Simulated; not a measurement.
Consider Pd in the fcc (Cu type) structure (space group Fm-3m, No. 225; a = 3.878 Å; relaxed with 0.1 eV smearing). Axes: x, y, z lie along the cube axes.

Method: PBEsol (PAW; 420 eV plane waves; without spin-orbit coupling), earlier PAW set.

A first run, uniaxial strain ε_yy = +1.16 %, gives secant values C11 ≈ 240 GPa and C12 ≈ 170 GPa from its stress. A second run applies biaxial strain +2.47 %, plane normal [001], relaxed out of plane.

Q: What does linear elasticity predict for −ε⊥/ε∥ in the second run, and what does the run give?

A: Linear elasticity: 2 C12/C11 = 1.42. The run gives 1.48; the two agree to within a few percent. Part of the difference comes from the rounding of C11 and C12 to two figures, the rest from nonlinear terms at these strains and numerical noise.

Whether these cells are dynamically stable was not tested. All final runs are without spin polarisation.
